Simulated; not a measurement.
Time series of an NVE run of composition Si15Sb, cell Si60Sb4, held well above this temperature first [in the run: it was liquid; density 2.66 g/cm³]. Computed with PBE (plane waves, PAW). Free energies are counted from the first row's. On the run's last frame a denser k-mesh moved the forces by 0.075 eV/Å rms, the static pressure by 0.04 GPa and the free energy by 5 meV/atom, which is about how far such values are converged.

| t (fs) | F − F0 (eV) | E_kin (eV) | P (GPa) |
|---|---|---|---|
| 0.0 | 0.000 | 19.234 | -1.08 |
| 144.0 | -1.370 | 20.599 | 0.64 |
| 288.0 | -0.186 | 19.419 | 0.68 |
| 432.0 | -1.502 | 20.738 | -0.69 |
| 576.0 | -0.490 | 19.722 | -0.52 |
| 720.0 | -0.847 | 20.081 | 0.53 |
| 864.0 | 0.091 | 19.140 | -0.33 |
| 1008.0 | -0.852 | 20.082 | -0.60 |
| 1152.0 | 0.007 | 19.225 | -1.44 |
| 1296.0 | 1.083 | 18.152 | -0.07 |
| 1440.0 | 2.694 | 16.550 | 0.23 |
| 1584.0 | 1.474 | 17.761 | 2.01 |
| 1728.0 | 0.147 | 19.087 | -1.15 |
| 1872.0 | 1.887 | 17.348 | 1.78 |
| 2016.0 | -0.082 | 19.315 | 0.83 |
| 2160.0 | 2.244 | 16.989 | 0.01 |
| 2304.0 | -0.906 | 20.144 | -0.61 |
| 2448.0 | 0.440 | 18.794 | 0.52 |
| 2592.0 | -1.115 | 20.352 | -1.93 |
| 2736.0 | -0.502 | 19.732 | -0.59 |
| 2880.0 | -1.197 | 20.426 | -0.08 |
| 3024.0 | 1.244 | 17.989 | -0.25 |
| 3168.0 | -0.477 | 19.711 | -0.06 |
| 3312.0 | 0.503 | 18.737 | 0.68 |
| 3456.0 | -0.011 | 19.248 | -0.04 |
| 3600.0 | 0.582 | 18.654 | 0.49 |
| 3744.0 | -0.926 | 20.161 | -0.33 |
| 3888.0 | -1.634 | 20.866 | 0.20 |
| 4032.0 | -2.355 | 21.582 | 0.28 |
| 4176.0 | 0.192 | 19.043 | -0.56 |
| 4320.0 | -0.443 | 19.678 | -0.82 |
| 4464.0 | 0.242 | 18.992 | -0.47 |
| 4608.0 | 0.447 | 18.787 | -0.60 |
| 4752.0 | 0.632 | 18.599 | 0.88 |

**Question.** Estimate the mean temperature and pressure of the run and judge its energy conservation.

**Answer.** With 3N − 3 = 189 degrees of freedom, T = 2⟨E_kin⟩/((3N − 3)k_B) = 2352 ± 16 K over all steps; mean pressure 0.19 ± 0.06 GPa; F + E_kin drifts by 0.00 meV/atom per ps, negligible against the kinetic energy of about 19 eV in the cell.
